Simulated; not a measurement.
Base system: a 15-atom supercell of BaSnO₃ in the cubic perovskite structure (space group Pm-3m, No. 221; a = 4.131 Å) at its relaxed geometry.

Calculations: r2SCAN/PAW, no SOC.

For the base:

* **Pressure**: 0.0 GPa

The change: one Ba atom is replaced by O, atoms relaxed at fixed cell, starting from a slightly rattled geometry.

Tabulated Pauling electronegativity and covalent radius: Ba 0.89, 2.15 Å; O 3.44, 0.66 Å.

### Question
What happens to the pressure?

### Answer
The pressure goes from zero to -1.8 GPa.

### Question
Predict the new largest displacement of a host atom from its site in the perfect cell.

### Answer
The largest displacement of a host atom from its site in the perfect cell is 0.12 Å.

The magnetic state is the one reached from the starting moments; the real material's order can differ, and small cells can't hold many antiferromagnetic ones. In so small a cell the defect repeats every few ångströms: this is an ordered compound, not a dilute defect. A case with no gap was solved on a k-mesh chosen for an insulator, which is coarse for it. The defect cell is spin-polarised and ends with 4.0 μB.
